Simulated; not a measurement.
Subject: the formation energy of BiClO (P4/nmm) from the elements. Reaction: Bi (R-3m) + 1/2 Cl2 (gas) + 1/2 O2 (gas) → BiClO (P4/nmm). The sign is products less reactants. The value is per atom of the solid.

BiClO (P4/nmm), 6 atoms in the cell, k-point mesh 10×10×6 on the run's own vectors.
```xyz
6
Lattice="3.9057 0.0000 0.0000 0.0000 3.9057 0.0000 0.0000 0.0000 7.3511" Properties=species:S:1:pos:R:3 pbc="T T T"
Bi     1.9528     0.0000     2.4052
Bi     0.0000     1.9528     4.9460
Cl     0.0000     1.9528     1.0751
Cl     1.9528     0.0000     6.2760
O      0.0000     0.0000     3.6756
O      1.9528     1.9528     3.6756
```

Bi (R-3m), 2 atoms in the cell, k-point mesh 16×16×16 on the run's own vectors. Conventional cell: a = 4.532 Å, b = 4.532 Å, c = 11.652 Å, α = 90.00°, β = 90.00°, γ = 120.00°.

An isolated Cl2 molecule (singlet) in a box of 11 × 11 × 14 Å.

An isolated O2 molecule (triplet) in a box of 11 × 11 × 13 Å.

Plane-wave PAW calculations with the program, its default PAW set, cutoff 420 eV, 500 eV for r2SCAN. The structures are at rest with PBE+D3(BJ); other levels are single points on them. HSE06 runs on coarser k-point meshes, mended by the PBE difference between the two meshes. Neutral cells; Fermi-Dirac smearing of at most 0.10 eV in the solids, energies taken to zero width. The lattices are those relaxed with PBE+D3(BJ), so at other levels the solids can be strained, which adds to the spread. A dispersion term (D3(BJ), or D4 for r2SCAN) was computed beside these levels and is taken off wherever the name lacks it. Static lattices, no vibrational contributions. Cells are local rest points, mostly with their start's symmetry. The runs are scalar-relativistic, without spin-orbit coupling.

### Question
What value does HSE06 give?

### Answer
-1.23 eV/atom, for Bi (R-3m) + 1/2 Cl2 (gas) + 1/2 O2 (gas) → BiClO (P4/nmm).

### Question
What do the other levels give, and how wide is the spread?

### Answer
```
Functional  value (eV/atom)  less HSE06
----------  ---------------  ----------
PBE                   -1.26       -0.03
r2SCAN                -1.42       -0.19
r2SCAN+D4             -1.48       -0.25
```

The levels shown span 0.25 eV/atom, from r2SCAN+D4 (-1.48) to HSE06 (-1.23).
